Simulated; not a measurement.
**TlBr, response to strain**

Consider TlBr in the CsCl type structure (space group Pm-3m, No. 221; a = 4.053 Å). Axes: x, y, z lie along the cube axes.

Strains are applied to the cell and any free atomic positions relax.

Computed with PBE (plane waves to 420 eV, PAW, no SOC).

Notes on the quantities. energy relative to the base: free energy F; pressure: mean of the normal stresses, compression positive.

```tsv
change	shortest interatomic distance	energy relative to the base	band gap	pressure
base	3.510 Å	0 meV/atom	1.99 eV	-0.01 GPa
tensor shear ε_xy = +1.71 %	3.470 Å	[?]	1.98 eV	0.03 GPa
tensor shear ε_xy = +1.14 %	3.484 Å	+0.3 meV/atom	1.99 eV	0.01 GPa
tensor shear ε_xy = +0.57 %	3.497 Å	+0.1 meV/atom	1.99 eV	0.00 GPa
tensor shear ε_xy = +0.86 %	3.490 Å	+0.2 meV/atom	1.99 eV	0.00 GPa
tensor shear ε_xy = +1.43 %	3.477 Å	[?]	1.98 eV	0.02 GPa
tensor shear ε_xy = +2.00 %	[?]	[?]	1.98 eV	0.04 GPa
tensor shear ε_xy = +0.29 %	3.503 Å	0.0 meV/atom	1.99 eV	-0.01 GPa
```

**Question.** Some entries are withheld; estimate them.

**Answer.** 
- tensor shear ε_xy = +1.71 %, energy relative to the base: +0.6 meV/atom
- tensor shear ε_xy = +1.43 %, energy relative to the base: +0.4 meV/atom
- tensor shear ε_xy = +2.00 %, shortest interatomic distance: 3.464 Å
- tensor shear ε_xy = +2.00 %, energy relative to the base: +0.9 meV/atom

Spin-orbit coupling, missing from the scalar runs, can matter with Tl. Whether these cells are dynamically stable was not tested.

The program is a code for electronic structure.
